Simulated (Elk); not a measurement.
**Several settings converged on Hf (P-3m1, 2 atoms in the cell)**

```yaml
crystal:
  lattice:
    - [1.60298, -2.77643, 0.00000]
    - [1.60298, 2.77643, 0.00000]
    - [0.00000, 0.00000, 5.07525]
  atoms:
    - { symbol: Hf, position: [0.33333, 0.66667, 0.25985] }
    - { symbol: Hf, position: [0.66667, 0.33333, 0.75000] }
```

Base method: PBE, all-electron FP-LAPW, Elk's shipped species files, default APW+lo basis run with Elk.

Base settings: xctype = 20; swidth = 0.00367493 Ha; ngridk = 7 7 4; rmtscf = 0.99; maxscl = 100.

**The width of Fermi-Dirac smearing**

In this ladder: ngridk = 12 12 7.

Narrow widths need finer meshes than wide ones, so the last steps can hold mesh noise.

Only quantities that move along the ladder and can be compared are tabulated; pressure and forces are left out, as mesh noise rules them at narrow widths.

```tsv
swidth	free energy less the last step's (meV/atom)	energy extrapolated to zero width less the last step's (meV/atom)
0.0367493 Ha	-1821.07	-99.83
0.0183747 Ha	-451.26	29.91
0.0110248 Ha	-144.80	19.07
0.00734986 Ha	-56.11	7.65
0.00367493 Ha	-9.85	0.86
0.00183747 Ha	0.00	0.00
```

Widest swidth that holds the free energy within 5 meV/atom: not settled: the last two steps still differ by 9.8 meV/atom, over half the tolerance, so the ladder does not show it.

Widest swidth that holds the energy extrapolated to zero width within 2 meV/atom of the last step, with all finer ones: 0.00367493 Ha; the step before is off by 7.6 meV/atom.

The extrapolation to zero width removes most of the smearing's effect on the energy.

**The width of Methfessel-Paxton smearing**

In this ladder: ngridk = 12 12 7; stype = 1.

Narrow widths need finer meshes than wide ones, so the last steps can hold mesh noise.

Only quantities that move along the ladder and can be compared are tabulated; pressure and forces are left out, as mesh noise rules them at narrow widths.

| swidth | total energy (no entropy term) less the last step's (meV/atom) |
|---|---|
| 0.0367493 Ha | -8.01 |
| 0.0183747 Ha | -13.72 |
| 0.0110248 Ha | -3.60 |
| 0.00734986 Ha | -1.44 |
| 0.00367493 Ha | 0.17 |
| 0.00183747 Ha | 0.00 |

Widest swidth that holds the total energy (no entropy term) within 1 meV/atom of the last step, with all finer ones: 0.00367493 Ha; the step before is off by 1.4 meV/atom.

**The SCF threshold**

Moved along: epsengy.

The mesh stays at the base's, so the ladder's end is converged at best in this setting alone.

Only quantities that move along the ladder and can be compared are tabulated.

| epspot | free energy less the last step's (meV/atom) |
|---|---|
| 3.7e-05 Ha | 3.47 |
| 3.7e-06 Ha | 0.06 |
| 3.7e-07 Ha | 0.00 |
| 3.7e-08 Ha | 0.00 |

Coarsest epspot that holds the free energy within 0.5 meV/atom of the last step, with all finer ones: 3.7e-06 Ha; the step before is off by 3.5 meV/atom.

On the base run: the starting cell has typed, rounded lattice constants, without a prior relaxation at this level. Its lattice was rescaled by up to half a per cent. One atom was moved a little off its site on purpose. Values depend on the basis (sphere radii, cutoffs, local orbitals), which need not be converged.

Left out of this page: 4 runs of the series outside the window shown, repeating another row's setting, or not comparable; 6 runs of the series failed or unconverged.
